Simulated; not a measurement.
Electronic density of states of amorphous alumina (Al$_{24}$O$_{36}$), density 3.11 g/cm³, on a 2×2×2 Γ-centred mesh with a Gaussian width of 0.1 eV; energies count from the Fermi level, whose place inside the gap is arbitrary. Cell and mesh are small, so fine structure isn't converged. All values below come from PBE, scalar-relativistic without spin-orbit coupling (plane waves to 420 eV, PAW). Sampling: a 2×2×2 Γ-centred mesh; Fermi-Dirac width 0.02 eV; no spin polarisation. At PBE the levels at the filled edge of the gap are localised (band-tail or defect states), and the nearest spread-out levels lie 3.8 eV apart at the zone centre.

A CHGNet melt-quench gave the starting glass, which DFT then relaxed. O atoms were pushed apart under 1.9 Å during the dynamics, to hinder bonds among them. The hot cell started wider than the set density and was brought back towards it in steps. It is the lowest in DFT energy of 2 quenches. It is a model cell: composition and starting density were chosen by hand, and all elements were melted together. No dispersion term was used. A short ab initio anneal came between quench and relaxation. Its density started from a set value of 2.97 and ended at 3.11 g/cm³. Cooling (nominally 280 K/ps over its main leg) ran many orders faster than in experiment, which tends to leave more defects and strain. One small periodic cell is one sample of the glass; other quenches scatter about these values. The volume was free in the relaxation, at fixed shape. Stress components on the final sampling reach 1.7 GPa.

```tsv
E - EF (eV)	states/(eV atom)
-12.00	0.00
-11.90	0.00
-11.80	0.00
-11.70	0.00
-11.60	0.00
-11.50	0.00
-11.40	0.00
-11.30	0.00
-11.20	0.00
-11.10	0.00
-11.00	0.00
-10.90	0.00
-10.80	0.00
-10.70	0.00
-10.60	0.00
-10.50	0.00
-10.40	0.00
-10.30	0.00
-10.20	0.00
-10.10	0.00
-10.00	0.00
-9.90	0.00
-9.80	0.00
-9.70	0.00
-9.60	0.00
-9.50	0.00
-9.40	0.00
-9.30	0.00
-9.20	0.00
-9.10	0.00
-9.00	0.00
-8.90	0.00
-8.80	0.00
-8.70	0.00
-8.60	0.01
-8.50	0.09
-8.40	0.24
-8.30	0.24
-8.20	0.22
-8.10	0.27
-8.00	0.32
-7.90	0.42
-7.80	0.44
-7.70	0.39
-7.60	0.36
-7.50	0.35
-7.40	0.39
-7.30	0.47
-7.20	0.45
-7.10	0.39
-7.00	0.37
-6.90	0.43
-6.80	0.48
-6.70	0.47
-6.60	0.46
-6.50	0.46
-6.40	0.53
-6.30	0.53
-6.20	0.56
-6.10	0.53
-6.00	0.49
-5.90	0.49
-5.80	0.56
-5.70	0.55
-5.60	0.56
-5.50	0.53
-5.40	0.54
-5.30	0.59
-5.20	0.61
-5.10	0.58
-5.00	0.57
-4.90	0.61
-4.80	0.64
-4.70	0.66
-4.60	0.67
-4.50	0.65
-4.40	0.70
-4.30	0.74
-4.20	0.74
-4.10	0.73
-4.00	0.74
-3.90	0.75
-3.80	0.72
-3.70	0.67
-3.60	0.73
-3.50	0.74
-3.40	0.78
-3.30	0.73
-3.20	0.74
-3.10	0.79
-3.00	0.71
-2.90	0.66
-2.80	0.66
-2.70	0.59
-2.60	0.57
-2.50	0.56
-2.40	0.52
-2.30	0.42
-2.20	0.46
-2.10	0.45
-2.00	0.29
-1.90	0.28
-1.80	0.25
-1.70	0.11
-1.60	0.02
-1.50	0.00
-1.40	0.00
-1.30	0.00
-1.20	0.00
-1.10	0.00
-1.00	0.00
-0.90	0.00
-0.80	0.00
-0.70	0.00
-0.60	0.00
-0.50	0.00
-0.40	0.00
-0.30	0.00
-0.20	0.00
-0.10	0.00
0.00	0.00
0.10	0.00
0.20	0.00
0.30	0.00
0.40	0.00
0.50	0.00
0.60	0.00
0.70	0.00
0.80	0.00
0.90	0.00
1.00	0.00
1.10	0.00
1.20	0.00
1.30	0.00
1.40	0.00
1.50	0.00
1.60	0.01
1.70	0.02
1.80	0.01
1.90	0.00
2.00	0.00
2.10	0.00
2.20	0.00
2.30	0.00
2.40	0.01
2.50	0.03
2.60	0.06
2.70	0.03
2.80	0.04
2.90	0.06
3.00	0.04
3.10	0.07
3.20	0.06
3.30	0.05
3.40	0.10
3.50	0.10
3.60	0.06
3.70	0.09
3.80	0.07
3.90	0.05
4.00	0.05
4.10	0.07
4.20	0.12
4.30	0.13
4.40	0.16
4.50	0.18
4.60	0.17
4.70	0.19
4.80	0.21
4.90	0.19
5.00	0.23
5.10	0.24
5.20	0.26
5.30	0.30
5.40	0.34
5.50	0.29
5.60	0.22
5.70	0.26
5.80	0.28
5.90	0.29
6.00	0.34
6.10	0.35
6.20	0.35
6.30	0.33
6.40	0.36
6.50	0.41
6.60	0.44
```

The level gap on this mesh is 3.45 eV; the broadening fills part of it in the curve.
